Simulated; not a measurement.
```xyz
20
Lattice="3.8679 0.0000 0.0000 -1.9339 3.3497 0.0000 0.0000 0.0000 31.6086" Properties=species:S:1:pos:R:3 pbc="T T T"
Si     0.0000     0.0000    -0.0077
Si     0.0000     0.0000     2.3783
Si     0.0000     2.2331     3.1698
Si     0.0000     2.2331     5.5360
Si     0.0000     4.4662     6.3244
Si     0.0000     4.4662     8.6928
Si     0.0000     0.0000     9.4821
Si     0.0000     0.0000    11.8505
Si     0.0000     2.2331    12.6389
Si     0.0000     2.2331    15.0052
Si     0.0000     4.4662    15.7966
Si     0.0000     4.4662    18.1826
Si     0.0000     2.2331    18.9741
Si     0.0000     2.2331    21.3403
Si     0.0000     0.0000    22.1287
Si     0.0000     0.0000    24.4971
Si     0.0000     4.4662    25.2864
Si     0.0000     4.4662    27.6548
Si     0.0000     2.2331    28.4432
Si     0.0000     2.2331    30.8094
```

Calculation: PBE (plane waves to 420 eV, PAW). Scalar-relativistic, without spin–orbit coupling; PBE gaps are too small against experiment. Its k-point mesh 9×9×2, Fermi–Dirac width 0.01 eV.

### Question
This stack holds a planar fault. Which, and at what energy?

### Answer
2 × twin boundary in 3C of Si, layers hcccchcccc; about 14 mJ/m² each.
